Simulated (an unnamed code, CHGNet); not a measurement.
For CaMg2Bi2 (P-3m1, No. 164; start mp-29208), the machine-learned potential CHGNet 0.3.0 (trained on PBE and PBE+U data) gives:

| Quantity | Result |
|---|---|
| lattice parameter a | 4.764 Å |
| c axis length | 7.859 Å |
| enthalpy of formation | -0.510 eV/atom |

Problem. What does PBEsol (plane waves, PAW; the unnamed code) give for the same quantities?

Solution. 
- lattice constant a: 4.735 Å (shrinks by 0.6 %)
- lattice parameter c: 7.599 Å (shrinks by 3.3 %)
- formation enthalpy: -0.576 eV/atom (moves by -0.066 eV/atom)

Changes are worked out from the printed values.

Unless a cell is named, each level is at its own relaxed cell (CHGNet 0.3.0 30.89, PBEsol 29.50 Å³/atom).

Levels without +SOC leave out spin–orbit coupling, which shifts energies and cells of such heavy elements.

Caveats: CHGNet 0.3.0 was trained on energies with corrections fitted to measured formation enthalpies, but that scheme has no correction for bismuthides such as this one; the relaxation could not lower the start's symmetry, so the cell can be a saddle point above a distorted one (CHGNet 0.3.0, PBEsol). The unnamed code's density-functional and Hartree–Fock values are scalar-relativistic unless marked +SOC, with PAW data made under PBE.

A start named mp-… is a Materials Project structure, which can be a computed phase never made.
